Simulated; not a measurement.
A computed series for Ta: element substitutions

The reference is Ta in the bcc (W type) structure (space group Im-3m, No. 229; a = 3.305 Å).

Each row replaces one element on all its sites; cell and atoms are relaxed.

Calculations: DFT with r2SCAN, PAW potentials and a 500 eV plane-wave cutoff, scalar-relativistic without spin-orbit coupling, earlier PAW set.

Candidates:
(a) Ta → Re
(b) Ta → Hf
(c) Ta → Cd

Before the change:

```
Property               Value
-------------------  -------
Lattice parameter a  3.305 Å
```

Question: Order them by lattice parameter a, lowest first. Count values that differ by only a few thousandths of an ångström as tied.

Answer: (a) Ta → Re (3.096 Å), then (c) Ta → Cd (3.535 Å) and (b) Ta → Hf (3.539 Å), which are tied

Stability against distortions was not tested. For Re and Cd in this form, whether it has been made was not checked. The final runs are not spin-polarised. This is not the structure that Re has at room temperature and ambient pressure. This is not the structure that Hf has at room temperature and ambient pressure. This is not the structure that Cd has at room temperature and ambient pressure.
